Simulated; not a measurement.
Base system: BeSe in the zinc blende structure (space group F-43m, No. 216; a = 5.178 Å). Axes: x, y, z lie along the cube axes.

Method: PBE/PAW, scalar-relativistic without spin-orbit coupling.

Base values:

The valence-band top at Γ comes out as 0.00, 0.00, 0.00 eV. The shortest interatomic distance is 2.242 Å. The band gap is 2.67 eV and the pressure is 0.01 GPa.

One thing is altered: a pure shear with ε_xy = ε_yx = 0.0057; the atoms relax in the strained cell.

What happens to the valence-band top at Γ, shortest interatomic distance, band gap and pressure?

The valence-band top at Γ (three highest levels, from the VBM) becomes 0.00, -0.04, -0.08 eV (base: 0.00, 0.00, 0.00 eV); the shortest interatomic distance decreases by 0.005 Å, from 2.242 Å to 2.237 Å; the band gap decreases by 0.046 eV (2.67 eV → 2.63 eV); the pressure (mean of the normal stresses, compression positive) remains 0.01 GPa.

Stability against distortions was not tested.
